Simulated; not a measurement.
Consider the following.

End structure of Pt on the (100) surface of silicon (2x1 dimers with OH on every atom; a constructed slab, bottom: dihydride, held), one in a cell of 60 Å², started at the site 'top O':

```
CELL_PARAMETERS angstrom
      7.73575     0.00000     0.00000
      0.00000     7.73575     0.00000
      0.00000     0.00000    32.00000
ATOMIC_POSITIONS crystal
  Si 0.25000 0.00000 0.33241
  Si 0.25000 0.50000 0.33241
  Si 0.75000 0.00000 0.33241
  Si 0.75000 0.50000 0.33241
  Si 0.25000 0.25000 0.37515
  Si 0.25000 0.75000 0.37515
  Si 0.75000 0.25000 0.37515
  Si 0.75000 0.75000 0.37515
  Si 0.99820 0.25000 0.41774
  Si 0.99820 0.75000 0.41774
  Si 0.50181 0.25000 0.41772
  Si 0.50181 0.75000 0.41772
  Si 0.99580 0.00000 0.46039
  Si 0.99580 0.50000 0.46039
  Si 0.50428 0.00000 0.46036
  Si 0.50428 0.50000 0.46036
  Si 0.25018 0.00000 0.50058
  Si 0.25035 0.50000 0.50057
  Si 0.74980 0.00000 0.50539
  Si 0.74972 0.50000 0.50542
  Si 0.24912 0.24997 0.54225
  Si 0.24912 0.75003 0.54225
  Si 0.75019 0.24986 0.54911
  Si 0.75019 0.75014 0.54911
  Si 0.01137 0.25022 0.58863
  Si 0.01137 0.74978 0.58863
  Si 0.48831 0.25189 0.58864
  Si 0.48831 0.74811 0.58864
  Si 0.08409 0.00000 0.62761
  Si 0.08990 0.50000 0.62710
  Si 0.40043 0.00000 0.62506
  Si 0.40348 0.50000 0.62731
  H  0.39698 0.00000 0.30280
  H  0.39698 0.50000 0.30280
  H  0.10302 0.00000 0.30280
  H  0.10302 0.50000 0.30280
  H  0.89698 0.00000 0.30280
  H  0.89698 0.50000 0.30280
  H  0.60302 0.00000 0.30280
  H  0.60302 0.50000 0.30280
  O  0.00138 0.00000 0.67547
  O  0.01159 0.50000 0.67592
  H  0.10088 0.00000 0.69690
  H  0.09852 0.50000 0.69782
  O  0.48606 0.00000 0.67572
  O  0.45572 0.50000 0.67805
  H  0.60998 0.00000 0.68143
  H  0.57699 0.50000 0.68578
  Pt 0.33914 0.00000 0.72671
```

Set-up: 49 atoms, 12.6 Å thick at the start with caps and adatoms under the adsorbate (thin: gaps and levels are the slab's own); mesh 3x3x1; 0.01 eV smearing; dipole correction on; 24 atoms held, the rest relaxed; start symmetry kept, larger cells not searched; spin-polarised, no spin-orbit, no U, no dispersion correction. The starting moment vanished. At the end it is bonded to O. In PBE it is, or lies within 0.03 eV of, the lowest of the starts that converged.

A negative adsorption energy means that the adsorbate is more stable on the surface than in its reference.

Estimate the adsorption energy against an atom of fcc Pt that PBE run with an electronic-structure code returns for this input.

4.32 eV

Predict the change of the step from the bottom to the top vacuum level, against the clean slab from PBE.

0.42 eV
